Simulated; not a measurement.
# Rock-salt CeN

The numbers are results of r²SCAN (plane waves, PAW), not measurements.

Settings: plane-wave cutoff 500 eV, 14×14×14 k mesh, Fermi–Dirac smearing 0.05 eV, no spin polarisation, scalar-relativistic PAW data made under PBE.

Cell (relaxed at this level):

```xyz
2
Lattice="0.0000 2.5191 2.5191 2.5191 0.0000 2.5191 2.5191 2.5191 0.0000" Properties=species:S:1:pos:R:3 pbc="T T T"
Ce     0.0000     0.0000     0.0000
N      2.5191     2.5191     2.5191
```

```yaml
volume_per_atom: 15.99 Å³/atom
lattice_constant_a: 5.038 Å
```

Note: the run has no spin polarisation, so it can have missed a magnetic state; the 4f shell is treated without U or exact exchange, so its levels and filling can be wrong.

Spin–orbit coupling is not included.
